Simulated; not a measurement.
Structure of molten Si₂₈C₁₆N₂₄H₂₄ (periodic cell): The frame is taken from the liquid, at a set temperature of 3300 K (mean kinetic temperature of the stretch 3318 K), run with the CHGNet potential and a short-range wall. N atoms were pushed apart under 1.9 Å during the dynamics, to hinder bonds among them. The volume is set by the preparation, not predicted. It is a model cell: composition and starting density were chosen by hand, and all elements were melted together. Levels lie close to the Fermi energy in this frame, and no moments were tried. The stretch lasted under a few ps.

```
CELL_PARAMETERS angstrom
     10.09834     0.00000     0.00000
      0.00000    10.09834     0.00000
      0.00000     0.00000    10.09834
ATOMIC_POSITIONS crystal
  Si 0.46352 0.61736 0.44881
  Si 0.97187 0.01460 0.59594
  Si 0.66016 0.23960 0.75790
  Si 0.03725 0.13480 0.13083
  Si 0.86301 0.71481 0.01871
  Si 0.33756 0.63501 0.85817
  Si 0.70335 0.42532 0.37977
  Si 0.79245 0.31953 0.60498
  Si 0.48031 0.42071 0.61848
  Si 0.39658 0.25560 0.20833
  Si 0.66591 0.84034 0.45717
  Si 0.46182 0.57868 0.06174
  Si 0.68198 0.58722 0.86815
  Si 0.73272 0.32948 0.14820
  Si 0.20606 0.89325 0.68385
  Si 0.09977 0.54486 0.04417
  Si 0.14528 0.78012 0.04600
  Si 0.50783 0.89211 0.28461
  Si 0.97732 0.87285 0.38565
  Si 0.83036 0.88490 0.80075
  Si 0.29076 0.97520 0.01558
  Si 0.39506 0.22001 0.71334
  Si 0.15445 0.59596 0.60081
  Si 0.25206 0.85459 0.38363
  Si 0.86565 0.35746 0.95864
  Si 0.64973 0.11350 0.32261
  Si 0.53454 0.89751 0.67613
  Si 0.93586 0.66595 0.25229
  C  0.81439 0.10491 0.78010
  C  0.14915 0.36363 0.67808
  C  0.80318 0.03763 0.65510
  C  0.22805 0.56919 0.36911
  C  0.83081 0.86753 0.09382
  C  0.02383 0.92430 0.73498
  C  0.56770 0.14095 0.88506
  C  0.19957 0.51580 0.89907
  C  0.24333 0.34577 0.27936
  C  0.49893 0.97533 0.09937
  C  0.22194 0.12014 0.11551
  C  0.57611 0.63890 0.29940
  C  0.00831 0.41387 0.71480
  C  0.84096 0.86371 0.22852
  C  0.07834 0.99824 0.29177
  C  0.88858 0.96448 0.97559
  N  0.14457 0.40226 0.23666
  N  0.45218 0.22286 0.51117
  N  0.09786 0.66592 0.15907
  N  0.28400 0.24879 0.06111
  N  0.34168 0.56501 0.35538
  N  0.07778 0.12058 0.29778
  N  0.02124 0.02093 0.97554
  N  0.48206 0.10537 0.14765
  N  0.97021 0.29482 0.09050
  N  0.62813 0.52824 0.27455
  N  0.30440 0.70113 0.01956
  N  0.81855 0.67812 0.86598
  N  0.77468 0.46436 0.03059
  N  0.95373 0.32430 0.82030
  N  0.26649 0.70191 0.72104
  N  0.50254 0.59624 0.90389
  N  0.65224 0.40802 0.67544
  N  0.57446 0.99570 0.39876
  N  0.82801 0.13961 0.34894
  N  0.71514 0.91399 0.64932
  N  0.61550 0.75020 0.33984
  N  0.45107 0.12218 0.83616
  N  0.52518 0.74902 0.54411
  N  0.30652 0.94880 0.56471
  H  0.61533 0.29472 0.30234
  H  0.83375 0.46162 0.36196
  H  0.29654 0.45135 0.94560
  H  0.82693 0.09204 0.43997
  H  0.05918 0.90205 0.83127
  H  0.22094 0.28758 0.99474
  H  0.87840 0.25450 0.12127
  H  0.39325 0.14214 0.50106
  H  0.05582 0.45104 0.26927
  H  0.01860 0.77717 0.95485
  H  0.36493 0.02682 0.93728
  H  0.65491 0.73980 0.77338
  H  0.00886 0.59831 0.61075
  H  0.85739 0.05548 0.29238
  H  0.59421 0.95823 0.02871
  H  0.45772 0.40286 0.74379
  H  0.80634 0.51741 0.66220
  H  0.36266 0.87218 0.30194
  H  0.03824 0.25164 0.81084
  H  0.95019 0.51698 0.75785
  H  0.13350 0.31320 0.58601
  H  0.48663 0.25728 0.41418
  H  0.81718 0.85189 0.42202
  H  0.50441 0.34748 0.15629
```

All values below come from PBE, scalar-relativistic without spin-orbit coupling (plane waves to 420 eV, PAW). Sampling: the zone centre alone; Fermi-Dirac width 0.1 eV; no spin polarisation. One k-point is coarse where levels lie close to the Fermi energy, as here: forces can move by some tenths of an eV/Å on a denser mesh.

Question: What static pressure (without the ions' kinetic part) does the frame have on this sampling and cutoff?

Answer: 56.9 kbar

Question: Which atoms bear the largest forces, and how large is the r.m.s. force component?

Answer: Si21 (11.17 eV/Å along [-0.52, -0.42, 0.74]), H79 (9.89 eV/Å along [0.53, 0.39, -0.75]), N65 (7.84 eV/Å along [0.20, 0.42, -0.88]), C32 (7.23 eV/Å along [-0.91, 0.18, 0.36]), Si9 (7.15 eV/Å along [0.41, 0.21, -0.89]), Si24 (6.93 eV/Å along [-0.63, 0.11, 0.77]), Si11 (6.61 eV/Å along [0.18, 0.29, 0.94]), N51 (6.29 eV/Å along [-0.87, 0.03, 0.49]). The r.m.s. component is 2.13 eV/Å.
